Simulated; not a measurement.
# PBE against PBEsol: Ce, isotropic strain −4.66 %

The reference is Ce in the fcc (Cu type) structure (space group Fm-3m, No. 225; a = 4.7508 Å; relaxed with 0.1 eV smearing).

(Cell as relaxed with PBE.)

Levels (PAW, earlier PAW set): PBE (420 eV, no spin-orbit coupling); PBEsol (420 eV, no SOC).

Each level relaxes its own structure.

```json
[
 {"base": "volume per atom", "PBE": "26.81 Å³", "PBEsol": "24.17 Å³"},
 {"base": "lattice parameter a", "PBE": "475.1 pm", "PBEsol": "459.0 pm"},
 {"base": "band gap", "PBE": "zero", "PBEsol": "zero"}
]
```

Now apply this change: every lattice vector is shortened by 4.66 %, atoms relaxed at fixed cell.

```csv
quantity,PBE,PBEsol
pressure,7.0 GPa,9.5 GPa
energy relative to the base (free energy F),+68 meV/atom,+83 meV/atom
band gap,zero,zero
```

PBE's pressure lies 2.55 GPa below PBEsol's; PBE's energy relative to the base lies 15 meV/atom below PBEsol's; the two agree on the band gap. Neither level is exact; PBEsol is the comparison here, not a measurement.

Open 4f shells without U are poorly described, and the f state was not checked. Stability against distortions was not tested. Starting moments died away, wholly or in part, for the base; another magnetic solution may exist. All final runs are without spin polarisation.
